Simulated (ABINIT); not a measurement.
A self-consistent single point of KI (I4mm, 2 atoms in the cell) with ABINIT.

Method of the run: LDA (PW92), PAW (JTH v2.0 LDA PAW) (plane waves; ABINIT).

The change in words: 1 x 1 x 1 supercell, one K atom moved by 0.02 angstrom along z. Reference geometry:
```
CELL_PARAMETERS angstrom
      0.00000     3.51733     3.51733
      3.51733     0.00000     3.51733
      3.51733     3.51733     0.00000
ATOMIC_POSITIONS crystal
  K  0.00000 0.00000 0.00000
  I  0.50000 0.50000 0.50000
```

Reference input (self-consistent single point, DFT, LDA (PW92), plane waves, PAW (JTH v2.0 LDA PAW)): pseudos = [K.LDA_PW-JTH.xml, I.LDA_PW-JTH.xml]; ecut = 21 Ha; pawecutdg = 42 Ha; pawxcdev = 0; ixc = 7; occopt = 3; tsmear = 0.00183747 Ha; ngkpt = 4 4 4; nshiftk = 1; shiftk = 0 0 0; potentials = JTH v2.0 LDA PAW; nband = 13. This run's input differs from it in these lines:

```diff
@@ -6,3 +6,3 @@
          0.0000000000    0.7071067812    0.7071067812
-         0.7071067812   -0.0000000000    0.7071067812
+         0.7071067812    0.0000000000    0.7071067812
          0.7071067812    0.7071067812    0.0000000000
@@ -13,3 +13,3 @@
 xred
-         0.0000000000    0.0000000000    0.0000000000
+         0.0028430000    0.0028430000    0.9971570000
          0.5000000000    0.5000000000    0.5000000000
```

Output (repeated stretches shortened):

```
--- !BeginCycle
solver: {iscf: 17, nstep: 50, nline: 4, wfoptalg: 10, }
tolerances: {tolvrs: 1.00E-10, }
...

     iter   Etot(hartree)      deltaE(h)  residm     nres2
 ETOT  1  -40.372201704481    -4.037E+01 8.692E-02 3.252E+00
 ETOT  2  -40.446726797444    -7.453E-02 3.760E-03 1.615E+00
 ETOT  3  -40.444455700348     2.271E-03 1.420E-03 4.195E-01
 ETOT  4  -40.443849769806     6.059E-04 4.991E-04 1.739E-02
 ETOT  5  -40.443867997746    -1.823E-05 4.407E-04 1.488E-02
   [... 6 lines left out ...]
 ETOT 12  -40.443853043097     3.178E-10 1.826E-06 3.618E-08
 ETOT 13  -40.443853043075     2.201E-11 1.698E-06 2.908E-09
 ETOT 14  -40.443853043076    -9.450E-13 5.786E-07 5.706E-10
 ETOT 15  -40.443853043076    -7.816E-14 5.302E-07 9.874E-11
 At SCF step   15       nres2   =  9.87E-11 < tolvrs=  1.00E-10 =>converged.

 Cartesian components of stress tensor (hartree/bohr^3)
  sigma(1 1)=  3.91360570E-05  sigma(3 2)=  0.00000000E+00
  sigma(2 2)=  3.91360570E-05  sigma(3 1)=  0.00000000E+00
  sigma(3 3)=  3.89473896E-05  sigma(2 1)=  0.00000000E+00

 ----iterations are completed or convergence reached----

 reduced coordinates (array xred) for    2 atoms
       0.002843000000      0.002843000000      0.997157000000
       0.500000000000      0.500000000000      0.500000000000
 cartesian forces (eV/Angstrom) at end:
    1     -0.00000000000000     0.00000000000000    -0.01833808498643
    2      0.00000000000000    -0.00000000000000     0.01833808498643
 frms,max,avg= 1.0587498E-02 1.8338085E-02   0.000E+00  0.000E+00  8.173E-05 e/A
   [... lines left out ...]
 Fermi (or HOMO) energy (eV) =  -1.70171   Average Vxc (eV)=  -7.69237
   [... lines left out ...]
'-kT*entropy'       :  1.25439546998136E-15
total_energy        : -4.04438495543494E+01
total_energy_eV     : -1.10053311499949E+03
...

-Cartesian components of stress tensor (GPa)         [Pressure= -1.1496E+00 GPa]
- sigma(1 1)=  1.15142236E+00  sigma(3 2)=  0.00000000E+00
- sigma(2 2)=  1.15142236E+00  sigma(3 1)=  0.00000000E+00
- sigma(3 3)=  1.14587157E+00  sigma(2 1)=  0.00000000E+00

 Calculation completed.
```

The run converged in 15 iterations. Against the reference run the free energy stays essentially unchanged (within 1 meV/atom), the pressure stays at -1.15 GPa, the largest force goes from 0.000 to 0.018 eV/Å and the gap on the mesh stays at 3.631 eV.

The starting cell has typed, rounded lattice constants, without a prior relaxation at this level. Its lattice was rescaled by up to half a per cent. For this run, on top of that: 1 x 1 x 1 supercell, one K atom moved by 0.02 angstrom along z. Spin-orbit coupling is off.
